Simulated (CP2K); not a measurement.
A relaxation of the atoms of zinc-blende CdTe (F-43m, lowered to R3m at the start by moving one atom; 2 atoms in the cell, lattice held fixed) with CP2K.

Computed with PBE, GPW, DZVP-MOLOPT-SR-GTH basis, GTH-PBE potentials (GTH_POTENTIALS) in CP2K.

The change in words: one atom moved by 0.15 angstrom; EPS_SCF: 1e-06 → 1e-07; EXTRAPOLATION: default → USE_GUESS; MAX_FORCE: default → 0.0039; RMS_FORCE: default → 0.0026. Reference geometry:
```
CdTe
1.0
    4.59580     0.00000     0.00000
    2.29790     3.98008     0.00000
    2.29790     1.32669     3.75245
Cd Te
1 1
Direct
  0.00000   0.00000   0.00000
  0.25000   0.25000   0.25000
```

Reference input (self-consistent single point, DFT PBE, GPW, DZVP-MOLOPT-SR-GTH basis, GTH-PBE potentials (GTH_POTENTIALS)): CUTOFF = 500 Ry; REL_CUTOFF = 50 Ry; SMEAR/METHOD = FERMI_DIRAC; ELECTRONIC_TEMPERATURE = 580.23 K; KPOINTS/SCHEME = MONKHORST-PACK 3 3 3; XC_FUNCTIONAL = PBE; Cd/BASIS_SET = DZVP-MOLOPT-SR-GTH; Cd/POTENTIAL = GTH-PBE-q12; Te/BASIS_SET = DZVP-MOLOPT-SR-GTH; Te/POTENTIAL = GTH-PBE-q6; METHOD = GPW; EPS_DEFAULT = 1e-10. This run's input differs from it in these lines:

```diff
@@ -2,3 +2,3 @@
   PROJECT calc
-  RUN_TYPE ENERGY_FORCE
+  RUN_TYPE GEO_OPT
   PRINT_LEVEL LOW
@@ -14,2 +14,3 @@
       EPS_DEFAULT 1E-10
+      EXTRAPOLATION USE_GUESS
     &END QS
@@ -22,3 +23,3 @@
       SCF_GUESS ATOMIC
-      EPS_SCF 1E-6
+      EPS_SCF 1E-7
       MAX_SCF 100
@@ -69,3 +70,3 @@
     &COORD
-      Cd       0.00000000     0.00000000     0.00000000
+      Cd       0.12247802     0.07071272     0.05000144
       Te       2.29789900     1.32669275     0.93811325
@@ -88,2 +89,18 @@
 &END FORCE_EVAL
+&MOTION
+  &GEO_OPT
+    OPTIMIZER BFGS
+    MAX_ITER 60
+    MAX_FORCE 0.0039
+    RMS_FORCE 0.0026
+  &END GEO_OPT
+  &PRINT
+    &CELL ON
+    &END CELL
+    &RESTART OFF
+    &END RESTART
+    &RESTART_HISTORY OFF
+    &END RESTART_HISTORY
+  &END PRINT
+&END MOTION
```

Log, with long lists cut:

```
 SCF WAVEFUNCTION OPTIMIZATION

  Step     Update method      Time    Convergence         Total energy    Change
     1 NoMix/Diag. 0.40E+00      -     2.01071808       -54.3364173358 -5.43E+01
     2 Broy./Diag. 0.40E+00      -     0.05466233       -54.3734726469 -3.71E-02
     3 Broy./Diag. 0.40E+00      -     0.08572497       -54.2666030191  1.07E-01
     4 Broy./Diag. 0.40E+00      -     0.00538625       -54.2373809783  2.92E-02
     5 Broy./Diag. 0.40E+00      -     0.00144664       -54.2560788267 -1.87E-02
     6 Broy./Diag. 0.40E+00      -     0.00106023       -54.2520504415  4.03E-03
   [... 4 lines left out ...]
    11 Broy./Diag. 0.40E+00      -     0.00000276       -54.2505203254  1.21E-05
    12 Broy./Diag. 0.40E+00      -     0.00000046       -54.2505196892  6.36E-07
    13 Broy./Diag. 0.40E+00      -     0.00000060       -54.2505180118  1.68E-06
    14 Broy./Diag. 0.40E+00      -     0.00000009       -54.2505176520  3.60E-07
  *** SCF run converged in    14 steps ***

  Overlap energy of the core charge distribution:               0.00000000394589
  Self energy of the core charge distribution:                -91.51913244584948
  Core Hamiltonian energy:                                     27.76107363419947
  Hartree energy:                                              17.97283026384208
  Exchange-correlation energy:                                 -8.46528662683923
  Electronic entropic energy:                                  -0.00000248128977
  Fermi energy:                                                 0.13207243075445

  Total energy:                                               -54.25051765199576
  Total energy (extrapolated to T->0):                        -54.25051641135088

   [... lines left out ...]
  Fermi energy:                                                 0.13118070137651
  Total energy:                                               -54.25276051047212
  Fermi energy:                                                 0.13086468075907
  Total energy:                                               -54.25304406707362
 ***                    GEOMETRY OPTIMIZATION COMPLETED                      ***
   [... lines left out ...]
  Electronic entropic energy:                                  -0.00000158000537
  Fermi energy:                                                 0.13086468075907

  Total energy:                                               -54.25304406707362
  Total energy (extrapolated to T->0):                        -54.25304327707093

 ENERGY| Total FORCE_EVAL ( QS ) energy [hartree]            -54.253044067073617
```

The run converged. 

Summary of the result:
* **Free energy E − TS**: -1476.3005 eV
* **Top of the valence band (on the code's own zero)**: 3.14 eV
* **Gap on the k-point mesh**: 0.79 eV
* **Pressure**: 3.71 GPa
* **Relaxation steps**: 6

The starting cell has typed, rounded lattice constants, without a prior relaxation at this level. Its lattice was rescaled by up to half a per cent. For this run, on top of that: one atom moved by 0.15 angstrom. Spin-orbit coupling is off. Values carry the incompleteness of an atom-centred basis.

Cost on one core of a shared machine: roughly 2 min.
